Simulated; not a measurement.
Consider ZrSi$_{2}$ (space group Cmcm, No. 63; a = 3.6746 Å, b = 14.5674 Å, c = 3.6561 Å).

Computed with PBEsol/PAW, no spin-orbit coupling.

One change was made to it. Results:

The shortest interatomic distance increases by 0.037 bohr, from 4.559 bohr to 4.596 bohr; the band gap stays zero.

Which change produced these results?
A. Zr → Mo
B. Si → Ag
C. Si → C

A, Zr → Mo. For comparison, the shortest interatomic distance in the other runs: Si → Ag gives 5.458 bohr; Si → C gives 3.091 bohr.

No phonon test of stability was made. As relaxed here, MoSi2, ZrAg2 and ZrC2 are hypothetical phases, not in the database extracts checked. The final runs are not spin-polarised. MoSi2 and ZrAg2 changed shape or symmetry markedly on relaxing and may have left the parent's structure type. ZrAg2 has a high density of states at the Fermi level and may be magnetic at this level.
